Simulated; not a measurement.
The reference is SrTiO3 in the cubic perovskite structure (space group Pm-3m, No. 221; a = 3.9070 Å). Axes: x, y, z lie along the cube axes.

Method: r2SCAN, PAW, cutoff 500 eV, no SOC.

Before the change:

Band gap: 2.26 eV
Smallest direct gap: 2.63 eV
Shortest interatomic distance: 195.4 pm

Modification: uniaxial strain ε_xx = −5.97 %, all other strain components held at zero; the atoms relax in the strained cell.

Question: Predict the new band gap.

Answer: The band gap rises by 0.04 eV to 2.30 eV.

Question: Predict the new stress.

Answer: The stress (xx, yy, zz, yz, xz, xy; compression positive) amounts to (28.97, 7.43, 7.43, 0.00, 0.00, 0.00) GPa.

Question: What happens to the smallest direct gap?

Answer: The smallest direct gap decreases by 0.04 eV, from 2.63 eV to 2.59 eV.

Question: Predict the new energy relative to the base.

Answer: The energy grows by 58 meV/atom.

Question: What happens to the shortest interatomic distance?

Answer: The shortest interatomic distance drops by 11.7 pm (195.4 pm → 183.7 pm).

Stability against distortions was not tested. The final runs are not spin-polarised. Many cubic perovskites are stable only at high temperature; tilts and polar distortions were not tested.
